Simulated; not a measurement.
CaO under load (space group R-3m), r2SCAN, rigid bands. Condition of this run: biaxial stress in (111) of -4.4 GPa (compression positive) (the target of the relaxation). Band gap 4.13 eV, N_c = 4.07e19 cm⁻³ and N_v = 4.38e19 cm⁻³ at 300 K, conductivity masses of 0.577 mₑ (electrons) and 1.45 mₑ (holes). Take k_BT = 0.02585 eV.

Problem. Find the intrinsic carrier density and the intrinsic Fermi level.

Solution. n_i = √(N_c N_v) exp(−E_g/2k_BT) = 4.22e19 × exp(−79.88) = 8.6e-16 cm⁻³. The level lies (k_BT/2) ln(N_v/N_c) = 1 meV from mid-gap (positive towards the conduction band). Each 0.1 eV added to the gap lowers n_i by a factor of 6.9.

Problem. A film of it is 5 nm thick. Estimate the confinement energies in an infinite well.

Solution. ħ²π²/(2m t²) = 0.376 eV·nm²/(m/mₑ × t²) gives 26.1 meV for electrons and 10.4 meV for holes, so the gap would widen to about 4.17 eV. Finite barriers and nonparabolic bands lower this, and with several valleys or bands the heaviest mass along the normal sets the lowest level, not this average.

Problem. What thermal injection velocity √(2k_BT/πm) limits a ballistic channel?

Solution. 7.08e6 cm/s for electrons and 4.47e6 cm/s for holes, a ratio of √(m_h/m_e) = 1.59, for dilute carriers.

Rigid bands with the computed gap; masses take one relaxation time for all states. Spin-orbit coupling is left out; where it splits the top of the valence band, N_v and the p-type Seebeck coefficient come out somewhat high without it. Geometry: cell and atoms relaxed with PBEsol.
